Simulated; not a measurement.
# ZrS2 under a change: uniaxial strain ε_yy = +1.29 %

Start from ZrS2 in the CdI2 type structure (space group P-3m1, No. 164; a = 3.674 Å, c = 5.860 Å; layered, stacked along the Cartesian z axis). Axes: x lies along a and z along c of the hexagonal cell.

It is then changed as follows: the cell is stretched by 1.29 % along y with no lateral relaxation, atoms relaxed at fixed cell.

All numbers come from r2SCAN+rVV10 (plane waves to 500 eV, PAW, no spin-orbit coupling). Settings: 10×10×6 k-points, 0.05 eV Fermi–Dirac smearing.

| quantity | base | changed | shift |
|---|---|---|---|
| volume per atom | 22.84 Å³ | 23.13 Å³ | +0.29 Å³ |
| space group | P-3m1 (No. 164) | C2/m (No. 12) | – |
| energy relative to the base (free energy F) | 0 meV/atom | +1.7 meV/atom | +1.7 meV/atom |
| pressure (mean of the normal stresses, compression positive) | 0.01 GPa | -0.72 GPa | -0.73 GPa |
| band gap | 1.17 eV | 1.19 eV | +0.02 eV |
| gap character | – | indirect, Γ–C (13 % along) → M₂ | – |
| smallest direct gap | 1.81 eV | 1.73 eV | -0.08 eV |
| largest internal atomic displacement | – | 0.012 Å | – |
| stress (xx, yy, zz, yz, xz, xy; compression positive) | – | (-0.32, -1.77, -0.08, -0.06, 0.00, 0.00) GPa | – |

Final structure:

```
CELL_PARAMETERS angstrom
      3.67430     0.00000     0.00000
     -1.83715     3.22309     0.00000
      0.00000     0.00000     5.86030
ATOMIC_POSITIONS crystal
  Zr 0.00000 0.00000 0.00000
  S  0.33257 0.66513 0.24431
  S  0.66743 0.33487 0.75569
```

No phonon test of stability was made. k-point labels follow each cell's own Brillouin zone.

The program is a code for electronic structure.
